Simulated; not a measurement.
Band structure of ZnCu2GeS4 (I-4, 8 atoms in the cell).

```
CELL_PARAMETERS angstrom
     -2.70115     2.70115     5.41077
      2.70115    -2.70115     5.41077
      2.70115     2.70115    -5.41077
ATOMIC_POSITIONS crystal
  Cu 0.00000 0.00000 0.00000
  Cu 0.75000 0.25000 0.50000
  Zn 0.25000 0.75000 0.50000
  Ge 0.50000 0.50000 0.00000
  S  0.62900 0.62800 0.51300
  S  0.11500 0.11600 0.48700
  S  0.37200 0.88500 0.00100
  S  0.88400 0.37100 0.99900
```

Method of the run: PBE, PAW files (plane waves).

Settings: kpoints.mp_grid.grid = 4 4 4; hamiltonian.xc = pbe; hamiltonian.pseudopotentials = {kind: paw} (the program's default PAW files); scf.occupations.method = fermi_dirac; scf.occupations.width = 0.1 eV; kpoints.band_path.npoints = 8.

The starting cell was generated: these elements placed on a structure prototype, without a prior relaxation; it need not be a known phase or ordering of this composition. Its lattice was rescaled by a random factor within 2.5 % of one. Spin polarisation is off. The run gives no clean gap (levels at the Fermi energy touch, overlap or are partly filled at this smearing), which alone does not show that the compound is a metal.

Levels in eV from the Fermi level, bands 41 to 48:
| point | 41 | 42 | 43 | 44 | 45 | 46 | 47 | 48 |
|---|---|---|---|---|---|---|---|---|
| Γ | -1.56 | -0.15 | -0.15 | -0.09 | -0.07 | 1.88 | 2.69 | 3.34 |
| X | -0.92 | -0.77 | -0.57 | -0.47 | 0.06 | 2.32 | 2.82 | 3.68 |
| Y | -0.94 | -0.83 | -0.74 | -0.66 | 0.29 | 2.48 | 3.18 | 3.52 |
| S | -1.42 | -1.19 | -0.78 | -0.64 | 0.88 | 2.32 | 2.87 | 3.68 |
| Z | -1.23 | -1.19 | -0.94 | -0.94 | 0.75 | 1.95 | 1.95 | 2.13 |
| S1 | -1.42 | -1.19 | -0.78 | -0.64 | 0.88 | 2.32 | 2.87 | 3.68 |
| N | -1.27 | -1.20 | -1.13 | -0.61 | 1.00 | 2.82 | 3.00 | 3.89 |
| P | -0.85 | -0.85 | -0.68 | -0.65 | 0.35 | 2.74 | 2.88 | 3.31 |
| Y1 | -0.94 | -0.83 | -0.74 | -0.66 | 0.29 | 2.48 | 3.18 | 3.52 |

Bands cross the Fermi level along this path, so the cell is metallic at this level.

Keys are those of the program.
